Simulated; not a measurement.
Start from PbS in the rock salt structure (space group Fm-3m, No. 225; a = 5.975 Å). Axes: x, y, z lie along the cube axes.

Calculations: r2SCAN, no spin-orbit coupling.

For the base:

Valley order: L along ⟨111⟩ 0.69 eV
Now apply this change: tensor shear ε_xy = +0.29 % (engineering shear γ = 0.0058), atoms relaxed at fixed cell.

**Question.** What does the calculation give for the stress after the change?

**Answer.** The stress (xx, yy, zz, yz, xz, xy; compression positive) is (-0.01, -0.01, -0.01, 0.00, 0.00, -0.12) GPa.

**Question.** What happens to the valley order?

**Answer.** The valley order (the lowest conduction-band minima on the path, energy above the VBM, named in the base's zone) changes from L along ⟨111⟩ 0.69 eV to L along [1-11] 0.66 eV; L along [111] 0.70 eV.

Spin-orbit coupling, missing from the scalar runs, can matter with Pb. The levels and masses belong to the bands next to the band gap. The cells carry an imposed strain or load. Whether these cells are dynamically stable was not tested.
